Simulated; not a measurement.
# Fluorite SrF2: smallest direct gap on the k points sampled by level of theory

No measured gap is used here.

```
level (code)                                 value (eV)  cell (Å³/atom)
-------------------------------------------  ----------  --------------
PBE-D3(BJ)                                7.00           16.40
r²SCAN+rVV10                              7.63           15.96
dielectric-dependent PBEsol hybrid       12.04           15.91
Hartree–Fock                        (withheld)           16.26
```

Complete the blanks.


- Hartree–Fock, value (eV): 18.47

At these levels the smallest gap is indirect and lower: PBE-D3(BJ) 6.90, r²SCAN+rVV10 7.53, dielectric-dependent PBEsol hybrid 11.95, Hartree–Fock 18.40 eV. Computed values are for a static lattice. Levels without +SOC have no spin–orbit coupling; where heavier elements are present it shifts gaps, mostly down, and can invert bands.  Values are at the level's own relaxed cell; dielectric-dependent PBEsol hybrid at the PBEsol cell; Hartree–Fock at the measured cell. Cutoffs and k meshes differ between the levels. The program's density-functional and Hartree–Fock values are scalar-relativistic unless marked +SOC, with PAW data made under PBE.
